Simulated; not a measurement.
Consider Ga-vacancy pair (Ga on one host Al site, one Al site vacant) in zinc-blende AlP, charge state -3. The step: one Al atom jumps into the vacancy from a nearby Al site (Ga-vacancy distance between ideal sites 3.90 Å throughout); the atom moves 3.71 Å along (0.48, 0.48, 0.00) of the unit cell; the moving atom starts with neighbours P at 2.33, 3 P at 2.42 Å and ends with P at 2.33, 3 P at 2.42 Å. A PBE band (plane-wave PAW, a 2×2×2 k-point mesh shifted by half a step, 64 host sites, 27 SCF runs with any check of the saddle's order, static, no finite-size correction) gives a forward barrier of 1.66 eV. The saddle point's order was not checked, and it lies on a symmetry element of the cell, where a band can be held. The charge state is imposed; whether it is stable for some Fermi level was not computed. Forms of the defect that were not tried may lie lower.

Single points at the band's start and saddle point can refine it. Rough cost of one point, in units of the band's mean SCF on the same machine:

| Level | Cost of one point |
|---|---|
| PBE, a 3×3×3 k-point mesh shifted by half a step | about 4 |
| r2SCAN at 500 eV, a 2×2×2 k-point mesh shifted by half a step | about 2 |

Problem. Which of these move the barrier by more than 0.1 eV, and how far does each move it?

Solution. PBE, a 3×3×3 k-point mesh shifted by half a step: 0.00 eV; r2SCAN at 500 eV, a 2×2×2 k-point mesh shifted by half a step: +0.16 eV. Each functional is compared with PBE at the same k-points.

The program is a code for electronic structure.
